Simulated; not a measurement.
The reference is PbS in the rock salt structure (space group Fm-3m, No. 225; a = 5.9027 Å).

The other end (x = 1) is PbTe in the rock salt structure (space group Fm-3m, No. 225): 33.42 Å³/atom, gap 0.65 eV.

All numbers come from PBEsol, PAW, 420 eV (without spin-orbit coupling).

Base values:

```
Property            Value
---------------  --------
Volume per atom  25.71 Å³
Band gap          0.19 eV
```

One thing is altered: Te replaces 66.7 % of the S, ordered in a cell of 6 atoms (starting symmetry P-3m1) and fully relaxed.

Starting cell:

```yaml
crystal:
  lattice:
    - [-3.13637, 0.00000, -3.13637]
    - [3.13637, -3.13637, 0.00000]
    - [-6.27274, -6.27274, 6.27274]
  atoms:
    - { symbol: S, position: [0.00000, 0.00000, 0.00000] }
    - { symbol: Te, position: [0.33333, 0.66667, 0.66667] }
    - { symbol: Te, position: [0.66667, 0.33333, 0.33333] }
    - { symbol: Pb, position: [0.66667, 0.33333, 0.83333] }
    - { symbol: Pb, position: [0.00000, 0.00000, 0.50000] }
    - { symbol: Pb, position: [0.33333, 0.66667, 0.16667] }
```

Problem. How does this affect the volume per atom?

Solution. The volume per atom increases by 4.91 Å³, from 25.71 Å³ to 30.62 Å³.

Problem. Estimate the effect on the band gap.

Solution. The band gap grows by 0.26 eV, from 0.19 eV to 0.45 eV.

Problem. Estimate the effect on the mean first-shell distances.

Solution. The mean first-shell distances amounts to S–Pb 2.990 Å (end compound 2.951 Å), Te–Pb 3.203 Å (end compound 3.221 Å).

These are small ordered cells, not random alloys; other orderings at the same x differ. Spin-orbit coupling, missing from these runs, strongly narrows the gaps of lead chalcogenides. The rise of the gap with Te holds only for this scalar-relativistic level: measured PbTe has a smaller gap than PbS. Whether these cells are dynamically stable was not tested. The zero or small gap of PbS can change with the level of theory.
